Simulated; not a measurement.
# Unnamed-code run on CrI3 (R-3, 8 atoms in the cell): self-consistent single point

Method of the run: PBE (plane waves, PAW; the unnamed code).

The input file:

Unnamed-code input:
```yaml
# CrI3
crystal:
  lattice:
    - [3.26134100, 1.88293600, 5.99870700]
    - [-3.26134100, 1.88293600, 5.99870700]
    - [0.00000000, -3.76587200, 5.99870700]
  atoms:
    - { symbol: Cr, position: [0.33333000, 0.33333000, 0.33333000], spin: 3.0 }
    - { symbol: Cr, position: [0.66667000, 0.66667000, 0.66667000], spin: 3.0 }
    - { symbol: I, position: [0.08800000, 0.75500000, 0.42100000] }
    - { symbol: I, position: [0.42100000, 0.08800000, 0.75500000] }
    - { symbol: I, position: [0.75500000, 0.42100000, 0.08800000] }
    - { symbol: I, position: [0.91200000, 0.24500000, 0.57900000] }
    - { symbol: I, position: [0.57900000, 0.91200000, 0.24500000] }
    - { symbol: I, position: [0.24500000, 0.57900000, 0.91200000] }
kpoints:
  mp_grid: { grid: [3, 3, 3] }
hamiltonian:
  xc: pbe
  pseudopotentials: { kind: paw }
magnetization:
  spin_polarized: true
scf:
  occupations: { method: cold, width: 0.1 eV }
output:
  forces: true
  eigenvalues: true
  stress: true
```

The program printed (abridged):

```
WARN basis.ecutwfc = 420 eV, the default
Pseudopotentials: kind: paw
Pseudopotential: Cr, paw, valence charge 14
Pseudopotential: I, paw, valence charge 17
Crystal: 8 atoms, lattice volume = 221.025 Å³
Basis set: ecut = 420 eV, 4287 PW (Γ), exchange–correlation on 96×96×96 points (8 copies of the dense FFT grid, shifted against one another)
Bands: 82, of which v1, the nominal top of the filled ones, is band 65 counted from 1 (64 counted from 0)
Symmetry: 6 space group operations
Space group: R-3 (ITA 148), of the structure as read, at distance tolerance 6.0e-5 Å
Magnetic group: BNS 148.17 (UNI 1247), of the structure as read, at distance tolerance 6.0e-5 Å
k-points: 6 of 27
Initial density: superposition of atomic densities (chi_scale 0.1, normalization cell, long waves kept (reshape's long-wave potential 0.05 eV rms))
Starting moments: Σ|m| = 6 μB on 2 of 8 sites
Initial wavefunctions: pseudopotential atomic-orbital guess
Eigensolver: davidson
Functional: x = pbe(κ = 0.804, μ = 0.2195149727645171), c = pbe(β = 0.06672455060314922)
SCF iter   1: F=—  HF=-51837.434204 eV  |F-HF|=—  |Δ(HF+E_count)|=         —  Δρ=3.76e-2 (↑3.76e-2 ↓1.85e-2)  dr2=1.44e1  dr2_m=7.21e-1  M=6.059 μB ∫|m|=6.898 μB  β_m=0.30  ethr=3.10e-3  ⟨swp⟩=7.3  Hψ=3966  notcnv=0  defer=22
Mixer restart at iter 1: flushing history
all-band conjugate gradients solve this SCF's bands
preconditioner: auto → Resta (q_TF=auto, 2.497 Å⁻¹)
spin=Collinear: Resta preconditioning applied to the charge; magnetization (m = ρ↑ − ρ↓) channel mixes plain (no charge-response kernel on spin).
SCF iter   2: F=—  HF=-51835.656233 eV  |F-HF|=—  |Δ(HF+E_count)|=    1.78e0  Δρ=1.70e-2 (↑1.70e-2 ↓1.51e-2)  dr2=3.47e0  dr2_m=2.45e-1  M=6.002 μB ∫|m|=6.840 μB  β_m=0.41  ethr=3.10e-3  ⟨swp⟩=3.0  Hψ=1366  notcnv=0  defer=106
   [... lines left out ...]
SCF iter  11: F=—  HF=-51835.016211 eV  |F-HF|=—  |Δ(HF+E_count)|=   1.33e-6  S|Δr|=   2.84e-5  Δρ=5.53e-6 (↑5.53e-6 ↓2.50e-6)  dr2=1.67e-7  dr2_m=5.37e-9  M=6.000 μB ∫|m|=6.979 μB  β_m=0.87  ethr=1.26e-9  ⟨swp⟩=2.0  Hψ=1653  notcnv=0  defer=108
SCF iter  12: F=-51835.016212 eV  HF=-51835.016212 eV  |F-HF|=1.03e-8  |Δ(HF+E_count)|=   1.34e-8  S|Δr|=   3.14e-6  Δρ=8.54e-7 (↑8.54e-7 ↓7.23e-7)  dr2=8.12e-9  dr2_m=3.65e-11  M=6.000 μB ∫|m|=6.979 μB  β_m=0.94  ethr=7.69e-11  ⟨swp⟩=15.0  Hψ=5172  notcnv=0
Mixer restart at iter 12: flushing history
SCF iter  13: F=—  HF=-51835.016574 eV  |F-HF|=—  |Δ(HF+E_count)|=         —  Δρ=4.72e-7 (↑4.72e-7 ↓1.79e-7)  dr2=8.36e-10  dr2_m=8.52e-11  M=6.000 μB ∫|m|=6.979 μB  β_m=0.94  ethr=6.25e-12  ⟨swp⟩=2.0  Hψ=1201  notcnv=0
SCF iter  14: F=-51835.016574 eV  HF=-51835.016574 eV  |F-HF|=5.88e-9  |Δ(HF+E_count)|=   1.19e-9  S|Δr|=   2.64e-9  Δρ=9.14e-7 (↑9.14e-7 ↓5.03e-7)  dr2=6.15e-9  dr2_m=9.20e-11  M=6.000 μB ∫|m|=6.979 μB  ethr=1.00e-12  ⟨swp⟩=2.3  Hψ=1827  notcnv=0
SCF 1 converged in 14 iterations: F = -51835.016574 eV  dr2 = 6.15e-9
Stability not checked (fill_not_monotonic)
SCF converged after 14 iterations
Magnetization: 6.0000 μB (68.0000 up, 62.0000 down)
Absolute magnetization: 6.9837 μB (∫|ρ↑−ρ↓|, with the PAW one-centre terms)
Spin contamination: 0.2027 ħ² per cell (⟨S²⟩ above its minimum at these occupations)
Per-site moments (μB) at R_I (Å): [(2.891509271940181, 1.1099071927557411), (2.8915092719401816, 1.1099071927557411), (-0.042377659799852196, 1.1099071927557411), (-0.04237765979985228, 1.1099071927557411), (-0.04237765979985221, [...]
Free energy (F): -51835.016574 eV
F+E_penalty+E_count: -51835.016574 eV  (lagrangian_ev)
Harris-Foulkes:  -51835.016574 eV  (|F-HF|=5.88e-9)
Internal energy: -51835.016574 eV  (E = F + TS)
E sigma→0 (E₀):  -51835.016574 eV
Fermi energy:    10.338954 eV
Smearing:        width narrowed from 0.1000 eV (input) to 0.0744 eV after iteration 12, whose occupations did not sum to the number of electrons (Fermi level …
Step filling:    the computed levels leave a gap of 0.5526 eV = 7.4 smearing widths
--- Per-component energies (eV) ---
  E_band       = -2475.566117
  E_kinetic    = 1824.916424
  E_local      = -14124.121314  (includes V_loc(G=0)·N_el)
  E_nonlocal   = -379.645424
  E_hartree    = 7157.515833
  E_xc         = -1048.931883
  E_vxc        = -1129.613513  (∫ρ·V_xc dr)
  E_paw        = -31291.627743  (= ΣΔE_a)
  E_vpaw       = -2982.129423  (= ΣTr[D̂ρ^β])
  E_aug_tail   = 0.000566  (compensation charges beyond the density's cutoff)
  E_ewald      = -13973.123033
  E_smearing   = 0.000000  (= −TS)
  E_closure    = 0.000000  (closes the sum)
  E_count      = -0.000001  (occupations off the electron count; not in F)
  Σ components = -51835.016574   (vs F -51835.016574, Δ=0.00e0)
   [... lines left out ...]
  max |Σ_I F_I| component: 1.11e-16 eV/Å
--- Stress (GPa, compression-positive) ---
        6.765084       0.000000       0.000000
       -0.000000       6.765084       0.000000
        0.000000       0.000000       6.315258
  P = ⅓ Tr σ = 6.6151 GPa (66.151 kbar)
  The stress holds the Pulay correction. Without it, at fixed plane waves, as pw.x and ABINIT print it: P = 6.5866 GPa
--- Band table (eV; the first three rows and the last of 12) ---
  k-point 0 ↑: bands = ["-62.9389", "-62.9385", "-35.1477", "-35.1428", "-35.1428", "-35.1395", "-35.1395", "-35.1346", "-35.1287", "-35.1287", "-35.1287", "-35.1286", "-35.1276", "-35.1276", "-35.0430", "-35.0430", "-35.0428", "-35.0428", [...]
  k-point 1 ↑: bands = ["-62.9388", "-62.9386", "-35.1471", "-35.1447", "-35.1434", "-35.1386", "-35.1379", "-35.1353", "-35.1294", "-35.1288", "-35.1287", "-35.1280", "-35.1278", "-35.1276", "-35.0435", "-35.0434", "-35.0430", "-35.0425", [...]
  k-point 2 ↑: bands = ["-62.9388", "-62.9386", "-35.1467", "-35.1446", "-35.1441", "-35.1382", "-35.1378", "-35.1356", "-35.1294", "-35.1289", "-35.1286", "-35.1280", "-35.1276", "-35.1275", "-35.0438", "-35.0432", "-35.0430", "-35.0428", [...]
  k-point 5 ↓: bands = ["-59.9317", "-59.9314", "-35.1549", "-35.1539", "-35.1535", "-35.1526", "-35.1515", "-35.1511", "-35.1480", "-35.1478", "-35.1476", "-35.1466", "-35.1464", "-35.1463", "-35.0490", "-35.0487", "-35.0480", "-35.0478", [...]
```

The run converged in 14 iterations.

The starting cell was generated: these elements placed on a structure prototype, without a prior relaxation; it need not be a known phase or ordering of this composition. Its lattice was rescaled by a random factor within 2.5 % of one. Spin-orbit coupling is off. The magnetic order is the one reached from the typed start; others were not searched systematically. With a pressure of about 7 GPa the cell is away from its equilibrium volume at this level. The unnamed code's pressure includes its estimate of the finite-basis (Pulay) stress.

Cost on one core of a shared machine: roughly 30 s.
